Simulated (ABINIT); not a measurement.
ABINIT 10.0.3, DFT, PBE, plane waves, PseudoDojo 0.5 standard norm-conserving PBE (local tails restored to the Coulomb form): 3C-SiC (Si4C4), 8 atoms. Basis and mesh were picked for this test and aren't claimed converged.

```yaml
cell: 4.36, 4.36, 4.36 Å; 90, 90, 90°
task: scf
ecut: 41 Ha
nband: 24
k mesh (ngkpt): 6×6×6
shiftk: 0×0×0
nstep: 100
tolvrs: 1e-09
occopt: 1
diemac: 12
prtwf: 0
prtden: 0
paral_kgb: 1
ranks over k-points and spins (np_spkpt): 2
ranks over bands (npband): 24
ranks over FFT planes (npfft): 1
bands a rank in one block (bandpp): 1
wfoptalg: 114
nline: 4 (default)
iscf: 7 (default)
npulayit: 7 (default)
diemix: 1 (default)
dielng: 1.07748 (default)
kptopt: 1 (default)
k-points after symmetry: 20
bands: 24
symmetry_operations: 96
```

It runs on a single node (AMD EPYC (Zen 5), 96 cores on 1 socket, no SMT, 12 L3 cache groups; 94 cores' worth of CPU time may be used).

Run on 48 ranks, it takes 3.9 s from launch to exit:

```bash
OMP_NUM_THREADS=1 mpirun -np 48 abinit run.abi
```

From its output:

```
 Symmetries : the unit cell is not primitive
================================================================================
 Values of the parameters that define the memory need of the present run
     intxc =       0    ionmov =       0      iscf =       7    lmnmax =       6
     lnmax =       6     mgfft =      48  mpssoang =       3    mqgrid =    3001
     natom =       8  nloc_mem =       1    nspden =       1   nspinor =       1
    nsppol =       1      nsym =      96    n1xccc =    2501    ntypat =       2
    occopt =       1   xclevel =       2
-    mband =          24        mffmem =           1         mkmem =          10
       mpw =         296          nfft =      110592          nkpt =          20
================================================================================
P This job should need less than                      41.249 Mbytes of memory.
-          fftalg         312
           istwfk        2    0    0    1    0    0    0    0    0    1
            ngfft          48      48      48
-          npband          24
-        np_spkpt           2
        paral_kgb           1
         wfoptalg         114
-   mpi_nproc: 48, omp_nthreads: -1 (-1 if OMP is not activated)
solver: {iscf: 7, nstep: 100, nline: 4, wfoptalg: 114, }
...
-<BEGIN_TIMER mpi_nprocs = 48, omp_nthreads = 1, mpi_rank = 0>
- cpu_time =            3.6, wall_time =            3.6
-
- routine                                    cpu     %          wall   %        number of calls
-                                                                                (-1=no count)
- pspini                                    0.745   0.4         0.746   0.4              1
- nonlop(apply)                             0.400   0.2         0.400   0.2            500
- fourwf%(pot)                              0.384   0.2         0.384   0.2            500
- xc:pot/=fourdp                            0.309   0.2         0.309   0.2              9
- vtorho(MPI)                               0.104   0.1         0.104   0.1              8
- fourdp                                    0.094   0.1         0.094   0.1            114
- ewald                                     0.069   0.0         0.070   0.0              1
- vtowfk(contrib)                           0.055   0.0         0.055   0.0             80
- stress                                    0.053   0.0         0.053   0.0              1
- get_dtsets_pspheads                       0.041   0.0         0.042   0.0              1
- nonlop(forces)                            0.040   0.0         0.040   0.0            100
- prep_bandfft_tabs                         0.038   0.0         0.038   0.0             20
- ewald2 (+vdw_dftd)                        0.037   0.0         0.037   0.0              1
- symrhg(no FFT)                            0.021   0.0         0.021   0.0              8
- abinit(outvars)                           0.019   0.0         0.021   0.0              1
- setsym                                    0.014   0.0         0.014   0.0              1
- mkcore                                    0.013   0.0         0.013   0.0              3
- abinit(after driver)                      0.012   0.0         0.016   0.0              1
- forces                                    0.011   0.0         0.011   0.0              1
- getghc(/=fourXX,nonlop,fock_XX)           0.010   0.0         0.009   0.0             -1
- newkpt(excl. rwwf   )                     0.010   0.0         0.010   0.0             -1
- abinit(init,iofn1,herald)                 0.005   0.0         0.005   0.0              1
- abinit(chkinp,chkvars)                    0.004   0.0         0.004   0.0              1
- mkffnl                                    0.002   0.0         0.002   0.0             20
- vtowfk(ssdiag)                            0.001   0.0         0.001   0.0             -1
- scfcv-scprqt                              0.001   0.0         0.002   0.0              8
- kpgsph                                    0.000   0.0         0.000   0.0             30
- vtowfk  (1)                               0.000   0.0         0.000   0.0             80
- others (132)                              0.000   0.0         0.000   0.0             -1
-<END_TIMER>
[partitions, summed over ranks]
 Partitioning of scfcv_core
- scfcv_core                              131.361  75.5       131.384  75.5             48
- scfcv_core(before nstep loop)             0.070   0.0         0.070   0.0             48
- scfcv_core(setvtr)                        6.049   3.5         6.050   3.5            384
- scfcv_core(vtorho(f))                    99.465  57.2        99.479  57.2            384
- scfcv-scprqt                              0.552   0.3         0.554   0.3            384
- scfcv_core(qui loop)                      0.271   0.2         0.273   0.2            384
- scfcv_core(rhotov)                       16.338   9.4        16.339   9.4            384
- scfcv_core(mix pot)                       2.196   1.3         2.198   1.3            336
- scfcv_core(afterscfloop)                  6.362   3.7         6.362   3.7             48
- scfcv_core(outscfcv)                      0.039   0.0         0.039   0.0             48
- subtotal                                131.361  75.5       131.384  75.5
 Partitioning of vtorho
- vtorho                                   99.462  57.2        99.476  57.2            384
- vtorho(bef. spin loop)                    0.052   0.0         0.052   0.0            384
- vtorho(bef. kpt  loop)                    0.109   0.1         0.109   0.1            384
- vtorho(bef. vtowfk)                       1.207   0.7         1.207   0.7           3840
- vtowfk                                   92.909  53.4        92.920  53.4           3840
- vtorho(aft. kpt loop)                     0.723   0.4         0.723   0.4            384
- vtorho(MPI)                               2.715   1.6         2.715   1.6            384
- vtorho(mkrho 2)                           1.674   1.0         1.677   1.0            768
- subtotal                                 99.462  57.2        99.476  57.2
 Partitioning of vtowfk
- vtowfk                                   92.909  53.4        92.920  53.4           3840
- vtowfk(2)                                90.871  52.2        90.882  52.2            -48
- prep_fourwf%vtow                          1.603   0.9         1.603   0.9           3840
- vtowfk(3)                                 0.418   0.2         0.420   0.2            -48
- subtotal                                 92.909  53.4        92.920  53.4
 Partitioning of getghc
- getghc                                   38.851  22.3        38.855  22.3          24000
- fourwf%getghc                            18.612  10.7        18.628  10.7          24000
- nonlop%getghc                            19.772  11.4        19.787  11.4          24000
- getghc(/=fourXX,nonlop,fock_XX)           0.466   0.3         0.441   0.3            -48
- subtotal                                 38.851  22.3        38.855  22.3
```

Each time is the median wall time of two to five repeats, run one at a time on the otherwise empty machine; start-up is included. Processes are pinned to neighbouring cores unless said otherwise. The times hold for this build (conda-forge: MPICH, OpenBLAS, FFTW3, no OpenMP, no ScaLAPACK). Scratch files lie in a memory file system.

### Question
Read the timing block: which change would cut the largest part, on the same cores and with the result kept within 1.0 meV/atom in energy, 0.050 GPa in pressure?

### Answer
The largest part is solving the bands at each k-point (vtowfk), 50 % of the time from launch to exit. One change that relieves it (others may too): going from np_spkpt = 2, npband = 24, npfft = 1, wfoptalg = 114 to np_spkpt = 4, npband = 4, npfft = 3, wfoptalg = 14, one of the fastest among the values tried that keep the result: 3.9 s to 3.0 s (1.3× as fast). The largest move is in solving the bands at each k-point (vtowfk): 1.9 s to 1.5 s. What the program resolved moves too: np_spkpt from 2 to 4, npband from 24 to 4, wfoptalg from 114 to 14. These two results differ by: energy under 0.001 meV/atom, pressure equal as printed. Others tried: np_spkpt = 2, npband = 6, npfft = 4, bandpp = 1, wfoptalg = 14 (3.1 s); np_spkpt = 3, npband = 8, npfft = 2, bandpp = 1, wfoptalg = 14 (3.2 s); np_spkpt = 8, npband = 3, npfft = 2, bandpp = 1, wfoptalg = 14 (3.4 s); np_spkpt = 12, npband = 2, npfft = 2, bandpp = 1, wfoptalg = 14 (3.5 s); np_spkpt = 6, npband = 8, npfft = 1, bandpp = 1, wfoptalg = 114 (3.5 s); np_spkpt = 1, npband = 6, npfft = 8, bandpp = 1, wfoptalg = 14 (3.7 s); np_spkpt = 12, npband = 4, npfft = 1, bandpp = 6, wfoptalg = 114 (3.7 s); np_spkpt = 6, npband = 1, npfft = 8, bandpp = 1, wfoptalg = 14 (3.8 s); np_spkpt = 1, npband = 24, npfft = 2, bandpp = 1, wfoptalg = 14 (4.9 s).
